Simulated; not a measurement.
A periodic model of amorphous Ga₂₄O₃₅F₂:

```xyz
61
Lattice="9.1293 0.0000 0.0000 0.0000 9.1293 0.0000 0.0000 0.0000 9.1293" Properties=species:S:1:pos:R:3 pbc="T T T"
Ga     5.6703     6.9285     3.1628
Ga     4.0583     1.9661     1.3787
Ga     5.9469     8.1706     6.3760
Ga     8.7814     3.6665     7.2664
Ga     0.8461     1.8883     4.9610
Ga     3.0505     9.0228     8.3189
Ga     0.2262     8.8266     6.8187
Ga     1.0273     6.5740     8.5611
Ga     1.8108     3.6615     0.3591
Ga     2.6595     6.7964     4.8494
Ga     3.9876     0.8935     4.5414
Ga     7.8446     2.6955     0.6151
Ga     2.7891     3.6235     6.2134
Ga     4.0236     4.7703     2.2717
Ga     5.0743     3.6415     8.2296
Ga     6.7578     0.9648     3.0337
Ga     7.3540     4.2260     3.5796
Ga     8.1256     8.3286     1.1101
Ga     4.7161     6.7435     8.8894
Ga     1.7857     9.0842     2.5593
Ga     5.3312     5.1799     5.7958
Ga     0.8153     5.9283     2.5399
Ga     8.5929     6.1793     5.6756
Ga     6.6576     2.1874     5.9945
O      1.9666     0.4867     6.9797
O      7.4662     0.9887     1.2631
O      7.1812     2.4029     4.1579
O      0.6255     1.1502     3.3282
O      4.5873     6.5005     1.6223
O      4.8933     1.2942     2.9125
O      3.0471     8.4971     3.9312
O      2.7729     3.3173     1.9272
O      2.8013     7.1375     8.5542
O      7.9911     3.9535     1.8795
O      2.7996     0.5396     1.0452
O      1.0478     7.2988     5.6644
O      7.2270     4.7100     5.6070
O      6.9495     8.2246     2.9239
O      5.1879     7.0473     5.0490
O      0.3713     2.7532     8.8024
O      0.8649     3.5711     5.8213
O      5.4217     5.4606     7.7797
O      0.5669     7.7540     2.0586
O      2.5222     5.7613     3.2619
O      5.5166     4.9826     3.5353
O      1.1210     5.3314     0.8178
O      7.7251     7.7776     6.2715
O      3.3998     5.3292     5.7694
O      8.6325     5.6732     3.7978
O      8.5412     1.3451     6.1977
O      7.0582     2.9490     7.9370
O      9.1271     5.4980     7.4252
O      2.7902     2.2072     4.9516
O      4.9478     8.3362     7.9375
O      5.1432     3.5406     0.9969
O      3.0318     3.7325     8.0834
O      0.1007     8.2162     8.6344
O      5.0355     3.2657     6.2869
O      5.5617     0.6706     5.5516
F      4.5081     1.5805     8.6105
F      6.9517     7.0535     0.4878
```

Computed with PBE, scalar-relativistic without spin-orbit coupling (plane waves to 420 eV, PAW).

The cell was made by melting and quenching with the CHGNet potential and then relaxed with DFT. O and F atoms were pushed apart under 1.9 Å during the dynamics, to hinder bonds among them. The hot cell started wider than the set density and was brought back towards it in steps. It is the lowest in DFT energy of 2 quenches. It is a model cell: composition and starting density were chosen by hand, and all elements were melted together. No dispersion term was used. Its density started from a set value of 4.96 and ended at 4.96 g/cm³. The quench (nominally 220 K/ps over its main leg) was far faster than any real one, so the model tends to hold more defects than a real film. One small periodic cell is one sample of the glass; other quenches scatter about these values. The volume was held where the preparation left it, at a PBE pressure of -0.6 GPa (tension). Stress components on the final sampling reach 2.4 GPa.

Cut-offs for bonds: Ga-Ga 2.68 Å, Ga-O 2.36 Å, Ga-F 2.15 Å, O-O 1.58 Å, O-F 1.48 Å, F-F 1.37 Å. Two cations that share two anions don't count as bonded, nor two that share one unless they lie closer than Ga-Ga 2.61 Å.

Problem. Give the coordination numbers, mean bond lengths and angles.

Solution. 
Mean coordination of Ga by anions: 4.46 (14 with 4, 9 with 5, 1 with 6)
Mean coordination of O: 3.00 (3 with 2, 29 with 3, 3 with 4)
Mean coordination of F: 1.00 (2 with 1)
Mean Ga-O bond: 1.934 Å (spread 0.087 Å, 105 counted)
Mean Ga-F bond: 1.915 Å (spread 0.073 Å, 2 counted)
Bond angle at Ga: mean 107.7°, spread 22.9°
Bond angle at O: mean 115.4°, spread 15.3°

Problem. List the pairs of like atoms that count as bonded by the rules above.

Solution. There are none by these rules.
